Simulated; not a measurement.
Consider a 16-atom cell of (Mg,Hg)Se started in the zinc blende structure, site fractions Mg 0.500, Hg 0.500, short-range order -0.17 among the nearest mixed sites of the first mixed sublattice (0 is random, a negative value favours unlike neighbours), space group Ima2 at the end, an ordered arrangement that its symmetry holds. Its start:

```xyz
16
Lattice="0.0013 6.1458 6.1440 6.1458 0.0013 6.1440 6.1471 6.1471 0.0000" Properties=species:S:1:pos:R:3 pbc="T T T"
Mg     0.0296     0.0296    -0.0020
Hg     3.0348     3.0348     0.0039
Mg     3.0729     0.0006     3.0439
Hg     6.1465     3.0742     3.1095
Mg     0.0006     3.0729     3.0439
Hg     3.0742     6.1465     3.1095
Hg     3.1123     3.1123     6.1479
Mg     6.1175     6.1175     6.1419
Se     1.4997     1.4997     1.5764
Se     4.6576     4.6576     1.4829
Se     4.6055     1.4485     4.6086
Se     7.6874     4.6998     4.6086
Se     1.4485     4.6055     4.6086
Se     4.6998     7.6874     4.6086
Se     4.6474     4.6474     7.7204
Se     7.6365     7.6365     7.6269
```

The mixing enthalpy is taken against the end members in the zinc blende type (which need not be the stable form of MgSe), relaxed in the same cell and mesh.

Method: PBE (plane waves to 420 eV, PAW). Spin–orbit coupling is left out; with elements this heavy it can move edges by tenths of an eV. Its k-point mesh 4×4×4, Fermi–Dirac width 0.01 eV.

```tsv
end member	weight	volume per atom (Å³)
MgSe	0.500	27.00
HgSe	0.500	30.67
```

Problem. Predict the alloy's volume, bond lengths, mixing enthalpy and gap.

Solution. 
* **volume per atom**: 28.73 Å³
* **Mg–Se bonds (within 1.22 times the sum of covalent radii)**: 2.608 Å on average, from 2.600 to 2.617 (16)
* **Hg–Se bonds (within 1.22 times the sum of covalent radii)**: 2.700 Å on average, from 2.690 to 2.714 (16)
* **mixing enthalpy per site of the mixed sublattice**: 28 meV
* **departure of the mean lattice parameter from Vegard's line**: under 0.15 %, inside the noise of the relaxations
* **PBE gap over the mesh and listed points off it**: 0.41 eV
